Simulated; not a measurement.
Input:

```xyz
3
Lattice="4.7017 0.0000 0.0000 0.0000 4.7017 0.0000 2.3508 -2.3508 3.4700" Properties=species:S:1:pos:R:3 pbc="T T T"
Sn     0.0000     0.0000     0.0000
Mg     4.7017     2.3508     1.7350
Mg     2.3508     0.0000     1.7350
```

No spin polarisation.

The values are results of PBE, spin-orbit coupling left out, earlier PAW set, not measurements. Γ-centred 15×15×15 mesh, Fermi–Dirac width 0.1 eV.

Problem. Predict the band gap and in-plane stress.

Solution. The band gap comes out as zero. The mean in-plane stress (compression positive) comes out as +2.1 GPa.

The cells carry an imposed strain or load. No phonon test of stability was made. The cell was made from Mg₂Sn (space group Fm-3m, No. 225) by this change: biaxial strain −2.47 %, plane normal [001], relaxed out of plane.
